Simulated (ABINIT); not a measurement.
A user runs ABINIT on SnO2 (P4_2/nmc, 6 atoms in the cell) and asks whether the run is sound. The aim is a self-consistent single point with DFT, PBE, plane waves, norm-conserving pseudopotentials (PseudoDojo nc-sr-05 PBE standard).

Cell that was meant: a = 3.6095 Å, b = 3.6095 Å, c = 5.1937 Å, α = 90.00°, β = 90.00°, γ = 90.00°.

Part of the input:

```
      Angstrom
ecut 42
occopt 6
tsmear 0.03674932
nband 34
kptopt 1
ngkpt 5 5 4
```

Output (repeated stretches shortened):

```
 Symmetries : space group P4_2/n m c (#137); Bravais tP (primitive tetrag.)

   [... lines left out ...]

 getcut: wavevector=  0.0000  0.0000  0.0000  ngfft=  40  40  60
         ecut(hartree)=     42.000   => boxcut(ratio)=   2.01011

12 -101130 3 -1 1640                          pspcod,pspxc,lmax,lloc,mmax
     nproj     2     2     2     2

12 -101130 2 -1 936                           pspcod,pspxc,lmax,lloc,mmax
     nproj     2     2     1     0

   7.02839911E+03                                ecore*ucvol(ha*bohr**3)

_setup2: Arith. and geom. avg. npw (full set) are    5936.480    5936.468
--- !BeginCycle
solver: {iscf: 7, nstep: 80, nline: 4, wfoptalg: 0, }
tolerances: {tolvrs: 1.00E-12, }
...

     iter   Etot(hartree)      deltaE(h)  residm     vres2
 ETOT  1  -223.13574044159    -2.231E+02 1.743E-01 1.122E+03
 ETOT  2  -223.44653548608    -3.108E-01 1.615E-02 9.832E+02
 ETOT  3  -223.80728026282    -3.607E-01 1.519E-02 1.943E+01
 ETOT  4  -223.81243097113    -5.151E-03 2.944E-03 5.532E-01
 ETOT  5  -223.81256061946    -1.296E-04 8.723E-04 4.437E-02
   [... 3 lines left out ...]
 ETOT  9  -223.81257008220    -3.590E-11 7.069E-04 3.383E-09
 ETOT 10  -223.81257008220    -3.610E-12 8.545E-04 2.402E-10
 ETOT 11  -223.81257008220     3.098E-12 4.053E-04 3.931E-12
 ETOT 12  -223.81257008220    -2.984E-12 4.418E-04 1.381E-13
 At SCF step   12       vres2   =  1.38E-13 < tolvrs=  1.00E-12 =>converged.

 Cartesian components of stress tensor (hartree/bohr^3)
  sigma(1 1)= -4.32779712E-05  sigma(3 2)=  0.00000000E+00
  sigma(2 2)= -4.32779712E-05  sigma(3 1)=  0.00000000E+00
  sigma(3 3)= -2.36468186E-04  sigma(2 1)=  0.00000000E+00

 ----iterations are completed or convergence reached----

 reduced coordinates (array xred) for    6 atoms
       0.000000001094      0.000000001094      0.000000001094
       0.500000001094      0.500000001094      0.500000001094
       0.000000001094      0.500000001094      0.203300000889
       0.000000001094      0.500000001094      0.703300000889
       0.500000001094      0.000000001094      0.296700001298
   [... lines left out ...]
 Fermi (or HOMO) energy (eV) =   3.23564   Average Vxc (eV)= -11.92355
total_energy        : -2.23812570082203E+02
   [... lines left out ...]
total_energy_eV     : -6.09024975719998E+03
band_energy         : -1.68216401000562E+01
...

-Cartesian components of stress tensor (GPa)         [Pressure=  3.1679E+00 GPa]
- sigma(1 1)= -1.27328166E+00  sigma(3 2)=  0.00000000E+00
- sigma(2 2)= -1.27328166E+00  sigma(3 1)=  0.00000000E+00
- sigma(3 3)= -6.95713306E+00  sigma(2 1)=  0.00000000E+00

 Calculation completed.
```

**Question.** Is this run sound? If not, what is wrong?

**Answer.** The run is not sound. The fault is a smearing width that is far too large. A width of many tenths of an electronvolt moves electrons far across the Fermi level or the gap, and the free energy and its derivatives carry a large smearing term. To fix it, use a width small against the gap or band features. The run converged in 12 iterations without an error; against the sound input the free energy goes up by 28.6 meV/atom, the pressure goes from 3.54 to 3.17 GPa, the largest force goes from 0.329 to 0.314 eV/Å and no clean gap remains on the mesh (levels overlap or are partly filled), against 1.99 eV before.

An input that runs soundly differs in these lines (not the only fix; some lines may just follow from the change or write a value another way):
```diff
-tsmear 0.03674932
+tsmear 0.00367493
```

With that input, the run converged in 12 iterations: free energy E − TS -6090.42 eV; top of the valence band (on the code's own zero) 2.80 eV; gap on the k-point mesh 1.99 eV; pressure 3.54 GPa; largest force (vector length) 0.329 eV/Å (DFT, PBE, plane waves, norm-conserving pseudopotentials (PseudoDojo nc-sr-05 PBE standard)).

On the sound input: the starting cell was generated: these elements placed on a structure prototype, without a prior relaxation; it need not be a known phase or ordering of this composition. With a pressure of about 4 GPa the cell is away from its equilibrium volume at this level. The shifted mesh does not hold Γ, so a gap read on it misses any band edge there.
